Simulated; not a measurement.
Consider Ca in the fcc (Cu type) structure (space group Fm-3m, No. 225; a = 5.527 Å; relaxed with 0.1 eV smearing). Axes: x, y, z lie along the cube axes.

All numbers come from PBE (plane waves to 420 eV, PAW, without spin-orbit coupling).

Modification: tensor shear ε_xy = +1.43 % (engineering shear γ = 0.0286), atoms relaxed at fixed cell.

Question: Predict the stress tensor and what it implies for the stiffness.

Answer: Stress of the strained cell less that of the base (GPa, compression positive):
```
    0.0    -0.5     0.0
   -0.5     0.0     0.0
    0.0     0.0     0.0
```

Then −Δσ/γ with γ = 2ε = 0.0286 gives secant stiffness values (nonlinear terms included at this strain): C66 ≈ 16 GPa.

Stability against distortions was not tested.

The program is a first-principles code.
